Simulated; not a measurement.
Unnamed-code run on Na3Tl (I4/mmm, 4 atoms in the cell): self-consistent single point

Method of the run: LDA (PW92), PAW files made with PBE (plane waves; the unnamed code).

The input file:

Unnamed-code input:
```yaml
# Na3Tl
crystal:
  lattice:
    - [-2.500444, 2.500444, 5.020864]
    - [2.500444, -2.500444, 5.020864]
    - [2.500444, 2.500444, -5.020864]
  atoms:
    - { symbol: Na, position_ang: [0.000000, 2.500444, 2.510432] }
    - { symbol: Na, position_ang: [2.500444, 0.000000, 2.510432] }
    - { symbol: Na, position_ang: [0.000000, 0.000000, 5.020864] }
    - { symbol: Tl, position_ang: [0.000000, 0.000000, 0.000000] }
kpoints:
  mp_grid: { grid: [6, 6, 6] }
hamiltonian:
  xc: lda
  pseudopotentials: { paw: { folder: ./paw }, kind: paw }
scf:
  occupations: { method: gaussian, width: 0.272 }
output:
  forces: true
  eigenvalues: true
  stress: true
```

Output, abridged:

```
WARN basis.ecutwfc = 420 eV, the default
WARN dft: RAYON_NUM_THREADS=1 ignored (pool sized by the plan → 1); use --threads N
Pseudopotentials: kind: paw
Pseudopotential: Na, paw, valence charge 9
Pseudopotential: Tl, paw, valence charge 13
Crystal: 4 atoms, lattice volume = 125.566 Å³
Basis set: ecut = 420 eV, 2477 PW (Γ)
Bands: 24, of which v1, the nominal top of the filled ones, is band 20 counted from 1 (19 counted from 0)
Symmetry: 16 space group operations
Space group: I4/mmm (ITA 139), of the structure as read, at distance tolerance 5.0e-5 Å
k-points: 30 of 216
PAW frozen core: Na, regenerated for the run's functional, and the local potential with it
PAW frozen core: Tl, regenerated for the run's functional, and the local potential with it
Initial density: superposition of atomic densities (chi_scale 0.1, normalization cell, long waves kept (reshape's long-wave potential 0.00 eV rms))
Initial wavefunctions: pseudopotential atomic-orbital guess
Eigensolver: davidson
Functional: x = slater, c = lda
SCF iter   1: F=—  HF=-15548.970098 eV  |F-HF|=—  |Δ(HF+E_count)|=         —  Δρ=2.69e-2  dr2=1.63e0  ethr=3.10e-3  ⟨swp⟩=4.9  Hψ=2680  notcnv=0
all-band conjugate gradients solve this SCF's bands
preconditioner: auto → Kerker (q_TF=auto, 2.255 Å⁻¹)
SCF iter   2: F=—  HF=-15548.491484 eV  |F-HF|=—  |Δ(HF+E_count)|=   4.79e-1  Δρ=1.14e-2  dr2=3.98e-1  ethr=3.10e-3  ⟨swp⟩=2.0  Hψ=1299  notcnv=0
SCF iter   3: F=—  HF=-15548.357680 eV  |F-HF|=—  |Δ(HF+E_count)|=   1.34e-1  Δρ=3.56e-3  dr2=3.89e-2  ethr=9.95e-4  ⟨swp⟩=2.0  Hψ=1014  notcnv=0
SCF iter   4: F=—  HF=-15548.342206 eV  |F-HF|=—  |Δ(HF+E_count)|=   1.55e-2  Δρ=8.10e-4  dr2=7.59e-4  ethr=9.73e-5  ⟨swp⟩=2.1  Hψ=1022  notcnv=0
SCF iter   5: F=—  HF=-15548.342270 eV  |F-HF|=—  |Δ(HF+E_count)|=   6.45e-5  Δρ=3.07e-4  dr2=1.49e-4  ethr=1.90e-6  ⟨swp⟩=2.0  Hψ=1293  notcnv=0
SCF iter   6: F=—  HF=-15548.342256 eV  |F-HF|=—  |Δ(HF+E_count)|=   1.46e-5  Δρ=8.32e-5  dr2=2.05e-5  ethr=3.72e-7  ⟨swp⟩=2.4  Hψ=1345  notcnv=0
SCF iter   7: F=—  HF=-15548.342278 eV  |F-HF|=—  |Δ(HF+E_count)|=   2.18e-5  Δρ=2.42e-5  dr2=2.06e-6  ethr=5.12e-8  ⟨swp⟩=1.9  Hψ=765  notcnv=0
SCF iter   8: F=—  HF=-15548.342277 eV  |F-HF|=—  |Δ(HF+E_count)|=   6.40e-7  Δρ=7.32e-6  dr2=1.39e-7  ethr=5.15e-9  ⟨swp⟩=2.0  Hψ=776  notcnv=0
SCF iter   9: F=-15548.342277 eV  HF=-15548.342277 eV  |F-HF|=1.71e-9  |Δ(HF+E_count)|=   2.40e-8  Δρ=1.83e-6  dr2=6.03e-9  ethr=2.50e-10  ⟨swp⟩=5.5  Hψ=3200  notcnv=0
SCF 1 converged in 9 iterations: F = -15548.342277 eV  dr2 = 6.03e-9
SCF converged after 9 iterations
Free energy (F): -15548.342277 eV
Harris-Foulkes:  -15548.342277 eV  (|F-HF|=1.71e-9)
Internal energy: -15548.266451 eV  (E = F + TS)
E sigma→0 (E₀):  -15548.304364 eV
Entropy (-TS):   -0.075826 eV (-18.956 meV/atom)
Fermi energy:    3.734473 eV
--- Per-component energies (eV) ---
  E_band       = -738.221668
  E_kinetic    = 605.294236
  E_local      = -5561.822960  (includes V_loc(G=0)·N_el)
  E_nonlocal   = 1154.583998
  E_hartree    = 1932.979126
  E_xc         = -290.812666
  E_vxc        = -262.454882  (∫ρ·V_xc dr)
  E_paw        = -10712.355712  (= ΣΔE_a)
  E_vpaw       = -539.782830  (= ΣTr[D̂ρ^β])
  E_aug_tail   = 0.000011  (compensation charges beyond the density's cutoff)
  E_ewald      = -2676.413712
  E_core_change = 0.281229  (= ΣΔE_core)
  E_smearing   = -0.075826  (= −TS)
  E_closure    = 0.000000  (closes the sum)
  Σ components = -15548.342277   (vs F -15548.342277, Δ=0.00e0)
--- Forces (eV/Å), atoms counted from 1 ---
  atom   1  Na     0.00000000     0.00000000     0.00000000
   [... zero for the other atoms too ...]
  max |Σ_I F_I| component: 6.94e-18 eV/Å
--- Stress (GPa, compression-positive) ---
       -1.828125       0.000000      -0.000000
        0.000000      -1.828125       0.000000
        0.000000       0.000000      -1.803239
  P = ⅓ Tr σ = -1.8198 GPa (-18.198 kbar)
  The stress holds the Pulay correction. Without it, at fixed plane waves, as pw.x and ABINIT print it: P = -1.8228 GPa
--- Band table (eV; the first three rows and the last of 30) ---
  k-point 0: bands = ["-48.4826", "-48.4298", "-48.4270", "-21.0179", "-20.9820", "-20.9820", "-20.9578", "-20.9578", "-20.9265", "-20.9264", "-20.9264", "-20.9250", "-7.6076", "-7.6009", "-7.5874", "-7.5874", "-7.5786", "-3.0270", "3.6533", [...]
  k-point 1: bands = ["-48.4825", "-48.4295", "-48.4274", "-21.0179", "-20.9833", "-20.9821", "-20.9576", "-20.9495", "-20.9352", "-20.9267", "-20.9266", "-20.9239", "-7.6038", "-7.5992", "-7.5897", "-7.5881", "-7.5749", "-2.8333", "2.9554", [...]
  k-point 2: bands = ["-48.4825", "-48.4288", "-48.4281", "-21.0183", "-20.9858", "-20.9819", "-20.9568", "-20.9530", "-20.9330", "-20.9275", "-20.9256", "-20.9229", "-7.6113", "-7.5943", "-7.5895", "-7.5823", "-7.5680", "-2.4028", "2.3462", [...]
  k-point 29: bands = ["-48.4825", "-48.4299", "-48.4270", "-21.0129", "-20.9866", "-20.9866", "-20.9520", "-20.9520", "-20.9326", "-20.9276", "-20.9276", "-20.9244", "-7.6096", "-7.6004", "-7.5854", "-7.5854", "-7.5780", "-2.6756", "1.2591", [...]
```

The run converged in 9 iterations.

The starting cell comes from a database of computed structures (which also holds hypothetical and non-ambient phases and stackings), without a prior relaxation at this level. Its lattice was rescaled by a random factor within 2.5 % of one. Spin-orbit coupling is off. The unnamed code's pressure includes its estimate of the finite-basis (Pulay) stress.
